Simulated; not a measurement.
## CdS: response to strain

Base system: CdS in the zinc blende structure (space group F-43m, No. 216; a = 5.878 Å). Axes: x, y, z lie along the cube axes.

Strains are applied to the cell and any free atomic positions relax; under biaxial strain the out-of-plane vector relaxes too.

Method: r2SCAN/PAW, spin-orbit coupling left out.

Candidates:
(a) biaxial strain −2.50 %, plane normal [001], relaxed out of plane
(b) biaxial strain −3.00 %, plane normal [001], relaxed out of plane
(c) biaxial strain −0.50 %, plane normal [001], relaxed out of plane
(d) biaxial strain −1.50 %, plane normal [001], relaxed out of plane
(e) biaxial strain −2.00 %, plane normal [001], relaxed out of plane

Q: Order them by out-of-plane strain, lowest first.

A: (c) biaxial strain −0.50 %, plane normal [001], relaxed out of plane (+0.74 %), (d) biaxial strain −1.50 %, plane normal [001], relaxed out of plane (+2.20 %), (e) biaxial strain −2.00 %, plane normal [001], relaxed out of plane (+2.92 %), (a) biaxial strain −2.50 %, plane normal [001], relaxed out of plane (+3.62 %), (b) biaxial strain −3.00 %, plane normal [001], relaxed out of plane (+4.32 %)

Stability against distortions was not tested.
